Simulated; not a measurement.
Base system: Au in the fcc (Cu type) structure (space group Fm-3m, No. 225; relaxed with 0.1 eV smearing).

```xyz
1
Lattice="0.0000 2.0789 2.0789 2.0789 0.0000 2.0789 2.0789 2.0789 0.0000" Properties=species:S:1:pos:R:3 pbc="T T T"
Au     0.0000     0.0000     0.0000
```

Cartesian axes are those of the cell as printed.

Level of theory: Kohn–Sham DFT with the PBE functional, run with PAW and 420 eV plane waves, scalar-relativistic without spin-orbit coupling.

Base values:

The pressure is 0.0 GPa and the volume per atom is 17.97 Å³.

Modification: tensile biaxial strain of 2.50 % in the plane normal to [001], as in epitaxy on a mismatched substrate; the out-of-plane cell vector and the atoms relax.

**Question.** Estimate the effect on the pressure, volume per atom and energy relative to the base.

**Answer.** The pressure (mean of the normal stresses, compression positive) goes from zero to -0.6 GPa; the volume per atom increases by 0.09 Å³, from 17.97 Å³ to 18.06 Å³; the energy grows by 2.6 meV/atom.

Stability against distortions was not tested.
